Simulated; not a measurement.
## ZnCu2SnS4: response to strain

Base system: ZnCu$_{2}$SnS$_{4}$ (space group I-4, No. 82).

```xyz
8
Lattice="-2.6587 2.6587 5.3215 2.6587 -2.6587 5.3215 2.6587 2.6587 -5.3215" Properties=species:S:1:pos:R:3 pbc="T T T"
Cu     0.0000     0.0000     0.0000
Cu     0.0000     2.6587     2.6608
Zn     2.6587     0.0000     2.6608
Sn     0.0000     0.0000     5.3215
S      1.4342    -1.3853     6.7086
S      1.2735     1.2246    -1.3870
S      1.2246     4.0440     1.3870
S      1.3853     1.4342     3.9345
```

Cartesian axes are those of the cell as printed.

Strains are applied to the cell and any free atomic positions relax.

Calculations: LDA (PAW; 420 eV plane waves; no SOC).

Notes on the quantities. energy relative to the base: free energy F.

| case | band gap | energy relative to the base | shortest interatomic distance |
|---|---|---|---|
| base | 0.14 eV | 0 meV/atom | 2.245 Å |
| tensor shear ε_xz = +1.20 % | 0.11 eV | +1.6 meV/atom | 2.244 Å |
| tensor shear ε_xz = +0.80 % | 0.12 eV | +0.7 meV/atom | 2.245 Å |
| tensor shear ε_xz = +0.40 % | 0.13 eV | +0.2 meV/atom | 2.245 Å |

Whether these cells are dynamically stable was not tested. The final runs are not spin-polarised. The zero or small gap of ZnCu2SnS4 can change with the level of theory.
